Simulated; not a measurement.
```xyz
28
Lattice="3.8945 0.0000 0.0000 0.0000 5.5074 0.0000 0.0000 0.0000 27.1610" Properties=species:S:1:pos:R:3 pbc="T T T"
Mg     0.0000     0.0000     0.1042
Se     0.0000     2.7537     0.1576
Mg     1.9473     2.7537     1.9829
Se     1.9473     0.0000     1.9747
Mg     0.0000     0.0000     3.9636
Se     0.0000     2.7537     3.9683
Mg     1.9473     2.7537     5.9022
Se     1.9473     0.0000     5.9022
Mg     0.0000     0.0000     7.8407
Se     0.0000     2.7537     7.8360
Mg     1.9473     2.7537     9.8214
Se     1.9473     0.0000     9.8296
Mg     0.0000     0.0000    11.7002
Se     0.0000     2.7537    11.6467
K      1.9473     2.7537    13.9978
F      1.9473     0.0000    13.4752
K      0.0000     0.0000    15.5878
F      0.0000     2.7537    15.8260
K      1.9473     2.7537    17.6314
F      1.9473     0.0000    17.5258
K      0.0000     0.0000    19.4827
F      0.0000     2.7537    19.4827
K      1.9473     2.7537    21.3339
F      1.9473     0.0000    21.4396
K      0.0000     0.0000    23.3776
F      0.0000     2.7537    23.1393
K      1.9473     2.7537    24.9676
F      1.9473     0.0000    25.4901
```

Values marked by level come from PBE (plane waves to 420 eV, PAW); HSE06 (plane waves to 420 eV, PAW). Geometries and values that name no level are of the first. Scalar-relativistic, without spin–orbit coupling; PBE gaps are too small against experiment. Its k-point mesh 6×5×1, Fermi–Dirac width 0.01 eV. HSE06 ran on meshes of its own (5×4×5); its edges and gaps are taken over the mesh and over extra points off it, mostly where PBE has its edges.

Q: This cell holds two materials in layers. Name them, and give its gap and band alignment.

A: A (110) superlattice of 7 layers of MgSe and 7 of KF (both in the rock salt type), in-plane lattice that of MgSe; the cell holds Mg7Se7K7F7. Offsets are the edge of KF less that of MgSe.
- strain of bulk KF held on this lattice, in plane and along the normal: +1.62 %, then -1.13 %
- PBE gap of the superlattice over the mesh and listed points off it: 1.63 eV
- valence offset, KF less MgSe (PBE): -4.06 eV
- conduction offset, KF less MgSe (PBE): +0.01 eV
- valence offset, KF less MgSe (HSE06 edges on the PBE line-up): -5.06 eV
- conduction offset, KF less MgSe (HSE06 edges on the PBE line-up): +0.13 eV
- alignment (HSE06 edges on the PBE line-up): type I (straddling)
